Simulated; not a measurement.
**Competing hops of interstitial Sb in silicon strained by +1.5 % along x and y, z held, charge state +1**

System: interstitial Sb in silicon strained by +1.5 % along x and y, z held (charge state +1). The numbers are results of PBE, PAW (plane waves to 420 eV), not measurements.

Settings: 64 host sites, the strained lattice (strain from the relaxed PBE one, atoms relaxed), a 2×2×2 k-point mesh shifted by half a step, smearing 0.01 eV, spin-restricted, no image-charge correction. No zero-point or tunnelling terms. Spin-orbit coupling is left out. The charge state is imposed; whether it is stable for some Fermi level was not computed. Sites that were not tried may lie lower.

Barriers: single points on a 3×3×3 k-point mesh shifted by half a step at the bands' geometries.

```csv
Route,Start site over the lowest site run (eV),Hop (Å),Forward barrier (eV),Backward barrier (eV),Neighbours at the start,Neighbours at the saddle,Saddle order,"Forward, on the band's own sampling (eV)"
"a concerted move, in which Si travels most",0.10,1.66,0.30,0.40,"Sb at 2.76; Si at 2.35, 2 Si at 2.40, Si at 2.54, Si at 2.57, Si at 3.00 Å","Sb at 2.55; Si at 2.36, Si at 2.55, Si at 2.56, Si at 2.66, Si at 2.75, Si at 2.95 Å",not checked,0.30
```

Paths come from climbing-image nudged elastic band runs.   A further band (a concerted move, in which Sb travels most, 2.60 Å) gave 0.67 eV forward on its own sampling, 0.67 eV above the lowest site run, and 0.69 eV forward on the 3×3×3 mesh. Its saddle order was not checked. A further band (a concerted move, in which Si travels most, 1.34 Å) gave 0.093 eV forward on its own sampling, 0.22 eV above the lowest site run, but at one of its points the charge lies in the host's bands or the defect's levels are part-filled, so it is not taken as a result.

The whole set of runs took very roughly 8 core-hours.
